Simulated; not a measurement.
A 48-atom cell of Ru on the Mo site in monolayer 1H MoS2, charge 0, off equilibrium (a step of a relaxation). These are PBE, PAW (plane waves to 420 eV) values and carry that method's errors. 3×3×1 Γ-centred k-points, no spin polarisation. The relaxation began from host sites, with small random moves.

```
48
Lattice="12.739 0.000 0.000 -6.369 11.032 0.000 0.000 0.000 20.000" Properties=species:S:1:pos:R:3 pbc="T T T"
Ru     0.082     2.136    10.001
S      1.482     0.914    11.500
S      1.485     0.915     8.499
Mo    -1.567     4.617     9.998
S      0.001     3.796    11.610
S      0.003     3.790     8.389
Mo    -3.187     7.359     9.999
S     -1.597     6.456    11.561
S     -1.597     6.457     8.437
Mo    -4.802    10.012    10.000
S     -3.193     9.187    11.582
S     -3.193     9.186     8.417
Mo     3.140     1.824    10.001
S      4.741     0.921    11.561
S      4.740     0.921     8.439
Mo     1.569     4.639     9.998
S      3.158     3.665    11.560
S      3.159     3.663     8.439
Mo    -0.004     7.376     9.999
S      1.592     6.472    11.567
S      1.591     6.471     8.431
Mo    -1.618    10.119    10.000
S     -0.007     9.215    11.557
S     -0.008     9.215     8.442
Mo     6.356     1.830    10.000
S      7.970     0.921    11.564
S      7.967     0.920     8.434
Mo     4.755     4.582    10.000
S      6.361     3.667    11.556
S      6.360     3.666     8.443
Mo     3.179     7.367     9.999
S      4.760     6.411    11.562
S      4.761     6.410     8.436
Mo     1.601    10.121     9.999
S      3.187     9.199    11.579
S      3.188     9.200     8.419
Mo     9.557     1.832     9.998
S     11.269     0.957    11.470
S     11.274     0.954     8.530
Mo     7.968     4.580     9.998
S      9.568     3.662    11.555
S      9.566     3.662     8.441
Mo     6.364     7.309     9.999
S      7.967     6.408    11.562
S      7.967     6.408     8.436
Mo     4.800    10.027     9.999
S      6.364     9.126    11.571
S      6.363     9.125     8.428
```

Which atoms (counted from 1) feel the largest forces, and how much energy is released by the end of this relaxation?


```tsv
atom	Fx	Fy	Fz	size (eV/Å)
Ru1	-1.12	-0.24	-0.01	1.14
Mo37	0.37	0.08	0.00	0.38
Mo16	0.07	0.20	0.01	0.21
S6	0.11	0.11	-0.12	0.20
S5	0.13	0.07	0.11	0.19
Mo10	-0.04	-0.17	-0.02	0.17
```
Relaxation lowers the energy by 0.059 eV.
